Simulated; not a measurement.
The starting structures come from a database of crystals and need not be the phases stable at ambient conditions.

By LDA and PBEsol, the system below comes out a metal.

Consider the following.

```
CELL_PARAMETERS angstrom
      2.87389     0.00000     0.00000
      0.00000     5.30173     0.00000
      1.43694    -2.65087     2.49590
ATOMIC_POSITIONS crystal
  Ge 0.06406 0.25000 0.00000
  Ge 0.93594 0.75000 0.00000
```

Space group of this cell: Imma. The cell is taken as given; by PBEsol its mean pressure is -2.5 GPa.

The current runs along the normal of the first two printed vectors. All runs by the program, plane waves and PAW, without spin-orbit coupling; the base is PBEsol.

| run | mean pressure (GPa) | G/A, both spins (10¹⁵ S/m²) |
|---|---|---|
| base | -2.5 | 1.11 |
| all lengths scaled by 0.98 | 2.1 | 1.12 |
| all lengths scaled by 1.02 | -5.9 | 1.09 |
| lda in place of pbesol | -4.2 | 1.11 |
| lengths across the current scaled by 0.98, ions clamped | 0.4 | 1.11 |
| lengths across the current scaled by 1.02, ions clamped | -4.8 | 1.09 |
| lengths along the current scaled by 0.97, ions clamped | -0.1 | 1.11 |
| lengths along the current scaled by 1.03, ions clamped | -4.4 | [?] |

**Question.** What belongs in the gaps?

**Answer.** 
- lengths along the current scaled by 1.03, ions clamped, G/A, both spins (10¹⁵ S/m²): 1.08
